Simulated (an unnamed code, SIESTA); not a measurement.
A SIESTA input for a self-consistent single point of HgPPd5 (P4/mmm, 7 atoms in the cell) (DFT, GGA PBEsol with spin-orbit coupling, numerical atomic orbitals TZP, PseudoDojo PBEsol fully relativistic norm-conserving potentials (rewritten from UPF to PSML)):

```
# files in the folder: Hg.psml P.psml Pd.psml (PseudoDojo PBEsol fully relativistic)
SystemName  HgPPd5
SystemLabel HgPPd5

NumberOfAtoms                7
NumberOfSpecies              3
%block ChemicalSpeciesLabel
  1 80 Hg
  2 15 P
  3 46 Pd
%endblock ChemicalSpeciesLabel
LatticeConstant              1.0 Ang
%block LatticeVectors
     4.018025000    0.000000000    0.000000000
     0.000000000    4.018025000    0.000000000
     0.000000000    0.000000000    7.180539000
%endblock LatticeVectors
AtomicCoordinatesFormat      Ang
%block AtomicCoordinatesAndAtomicSpecies
     2.009012500    2.009012500    0.000000000  1
     0.000000000    0.000000000    3.590269500  2
     0.000000000    2.009012500    2.174913458  3
     0.000000000    2.009012500    5.005625542  3
     2.009012500    0.000000000    2.174913458  3
     2.009012500    0.000000000    5.005625542  3
     0.000000000    0.000000000    0.000000000  3
%endblock AtomicCoordinatesAndAtomicSpecies

XC.functional                GGA
XC.authors                   PBEsol
PAO.BasisSize                TZP
PAO.EnergyShift              0.01 Ry
MeshCutoff                   400 Ry
%block kgrid.MonkhorstPack
    5   0   0  0.0
    0   5   0  0.0
    0   0   3  0.0
%endblock kgrid.MonkhorstPack
OccupationFunction           MP
OccupationMPOrder            0
ElectronicTemperature        0.1 eV
Spin                         spin-orbit
%block DM.InitSpin
  1 0.00 0.00 0.00
  2 0.00 0.00 0.00
  3 0.00 0.00 0.00
  4 0.00 0.00 0.00
  5 0.00 0.00 0.00
  6 0.00 0.00 0.00
  7 0.00 0.00 0.00
%endblock DM.InitSpin

MaxSCFIterations             150
SCF.Mixer.Method             Pulay
SCF.Mixer.Weight             0.25
SCF.Mixer.History            8
SCF.DM.Tolerance             1.0E-05
Diag.ParallelOverK           true
WriteForces                  true
```

Write the same calculation as an input for the unnamed code.

One input that does it (others would too):

Unnamed-code input:
```yaml
crystal:
  lattice:
    - [4.018025, 0.000000, 0.000000]
    - [0.000000, 4.018025, 0.000000]
    - [0.000000, 0.000000, 7.180539]
  atoms:
    - { symbol: Hg, position: [0.500000, 0.500000, 0.000000] }
    - { symbol: P, position: [0.000000, 0.000000, 0.500000] }
    - { symbol: Pd, position: [0.000000, 0.500000, 0.302890] }
    - { symbol: Pd, position: [0.000000, 0.500000, 0.697110] }
    - { symbol: Pd, position: [0.500000, 0.000000, 0.302890] }
    - { symbol: Pd, position: [0.500000, 0.000000, 0.697110] }
    - { symbol: Pd, position: [0.000000, 0.000000, 0.000000] }
basis:
  ecutwfc: 420.0
kpoints:
  mp_grid: { grid: [5, 5, 3] }
hamiltonian:
  xc: pbesol
  pseudopotentials: { paw: { folder: ./paw }, kind: paw_fr }
magnetization:
  noncollinear: true
  spin_orbit: true
scf:
  occupations: { method: gaussian, width: 0.1 }
output:
  forces: true
  eigenvalues: true
  stress: true
```

Basis settings and potentials, where a program has them, do not carry over. This input uses DFT, PBEsol with spin-orbit coupling, plane waves, PAW files made with PBE.

The starting cell comes from a database of computed structures (which also holds hypothetical and non-ambient phases and stackings), without a prior relaxation at this level. Its lattice was rescaled by a random factor within 2.5 % of one.
